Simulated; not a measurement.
```
CELL_PARAMETERS angstrom
      4.03887     0.00000     0.00000
      0.00000     4.03887     0.00000
      0.00000     0.00000    56.85959
ATOMIC_POSITIONS crystal
  Ca 0.00000 0.00000 0.00139
  S  0.50000 0.50000 0.00040
  Ca 0.50000 0.50000 0.05106
  S  0.00000 0.00000 0.05136
  Ca 0.00000 0.00000 0.10146
  S  0.50000 0.50000 0.10137
  Ca 0.50000 0.50000 0.15162
  S  0.00000 0.00000 0.15165
  Ca 0.00000 0.00000 0.20187
  S  0.50000 0.50000 0.20186
  Ca 0.50000 0.50000 0.25209
  S  0.00000 0.00000 0.25209
  Ca 0.00000 0.00000 0.30233
  S  0.50000 0.50000 0.30233
  Ca 0.50000 0.50000 0.35257
  S  0.00000 0.00000 0.35257
  Ca 0.00000 0.00000 0.40281
  S  0.50000 0.50000 0.40281
  Ca 0.50000 0.50000 0.45305
  S  0.00000 0.00000 0.45305
  Ca 0.00000 0.00000 0.50328
  S  0.50000 0.50000 0.50328
  Ca 0.50000 0.50000 0.55352
  S  0.00000 0.00000 0.55352
  Ca 0.00000 0.00000 0.60376
  S  0.50000 0.50000 0.60376
  Ca 0.50000 0.50000 0.65398
  S  0.00000 0.00000 0.65399
  Ca 0.00000 0.00000 0.70423
  S  0.50000 0.50000 0.70420
  Ca 0.50000 0.50000 0.75439
  S  0.00000 0.00000 0.75448
  Ca 0.00000 0.00000 0.80479
  S  0.50000 0.50000 0.80449
  Ca 0.50000 0.50000 0.85447
  S  0.00000 0.00000 0.85545
  Sc 0.00000 0.00000 0.90343
  As 0.50000 0.50000 0.90493
  Sc 0.50000 0.50000 0.95242
  As 0.00000 0.00000 0.95092
```

Calculation: PBE (plane waves to 420 eV, PAW). Spin–orbit coupling is left out. Its k-point mesh 9×9×1, Fermi–Dirac width 0.05 eV.

**Question.** This cell holds two materials in layers. Name them, and give its gap.

**Answer.** A (001) superlattice of 18 layers of CaS and 2 of ScAs (both in the rock salt type), in-plane lattice that of CaS; the cell holds Ca18S18Sc2As2.
- strain of bulk ScAs held on this lattice, in plane and along the normal = +4.16 %, then -1.34 %
- PBE gap of the superlattice by band count = none on this mesh: the bands touch or overlap, so that it is a zero-gap semimetal or a metal at this level
